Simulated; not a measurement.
**ScCuO2: transverse stress against strain**

ScCuO2 (P6_3/mmc, 12.531 Å³/atom and stress up to 0.01 GPa in the relaxed cell, c along z) under a strain ε along c (axis z), the other axes held. PBEsol in a plane-wave DFT program (PAW, default set), 420 eV, 12×12×3 Γ-centred mesh, Fermi-Dirac smearing 0.05 eV; ions are relaxed, or left where forces stay under 0.02 eV/Å, within the symmetry of each cell. Stress is positive for a compressed cell.

Here s stands for strain and y for stress xx.

```
strain (%)  stress xx (GPa)
----------  ---------------
-1.50                  1.75
-0.75                  0.84
0.00                   0.00
0.75                  -0.79
1.50                  -1.53
3.00                      ?
```

Taking a straight line for y over the 5 complete rows: Means: s 0, y 0.054. About the means, the sum of products is -6.1425 and the sum of squares of s is 5.6250; the slope is their ratio. Least squares gives y = 0.054 - 1.0920·s. Residuals (row less fit): 0.058, -0.033, -0.054, -0.025, 0.054; standard error 0.060 (degrees of freedom: 3). The slope gives the elastic constant C13 = 109 ± 3 GPa (± standard error of the fit, which holds the terms cut off).

Q: Predict the withheld y at s = 3.00 from the fit, and compare with the calculation.

A: y = 0.054 - 1.0920 × 3.00 = -3.222 GPa. The calculation gives -2.86 GPa, 0.362 GPa above the prediction (7.9 % of the range of y in the table once this row is filled in). The row lies outside the fitted rows, so this is an extrapolation. From the scatter of the fitted rows alone, a prediction at this place has a standard error of 0.101 GPa, so the miss is 3.6 times that.

A polynomial of degree 2 through the 8 other runs of the series gives -2.84 there, so most of the miss is curvature that the fit leaves out. The start is a measured cell from the literature; how it stands against other phases or cation orders wasn't checked. Rows are the converged runs of the series near zero and its far end, less any whose ions stayed unrelaxed beside relaxed ones; series whose fitted rows scatter by over a few per cent of the range, as at a crossing or softening among them, aren't shown in this form. Most that stay on the fit to the last digits aren't either.
